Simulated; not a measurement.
Band offsets of MgSe less AlAs at a (110) junction, both in the zinc blende type (MgSe held in this type, which need not be the stable form) on the lattice of Ge, plain interfaces, from a 7/7 superlattice relaxed at PBE. Every level ran on that geometry; hybrids on coarser meshes.

Methods: PBE (plane waves to 420 eV, PAW); HSE06 (plane waves to 420 eV, PAW); HSE06 with spin-orbit coupling (plane waves to 420 eV, PAW). Geometries and values that name no level are of the first. Values not marked SOC have no spin–orbit coupling; PBE gaps are too small against experiment. Its k-point mesh 6×4×1, Fermi–Dirac width 0.01 eV. HSE06 ran on meshes of its own (5×4×5, 4×3×1, 4×3×4); its edges and gaps are taken over the mesh and over extra points off it, mostly where PBE has its edges.

```
level                     valence offset (eV)  conduction offset (eV)  alignment
------------------------  -------------------  ----------------------  ---------
PBE                                     -1.18                       –          –
HSE06 edges, PBE line-up                    ?                       ?          ?
HSE06                                       ?                       ?          –
HSE06+SOC                                   ?                       ?          ?
```

Problem. What belongs in the gaps?

Solution. 
- HSE06 edges, PBE line-up, valence offset (eV): -1.38
- HSE06 edges, PBE line-up, conduction offset (eV): -0.08
- HSE06 edges, PBE line-up, alignment: type II
- HSE06, valence offset (eV): -1.39
- HSE06, conduction offset (eV): -0.09
- HSE06+SOC, valence offset (eV): -1.39
- HSE06+SOC, conduction offset (eV): -0.09
- HSE06+SOC, alignment: type II

Against the last row, PBE's valence offset differs by +0.21 eV (PBE less that row).
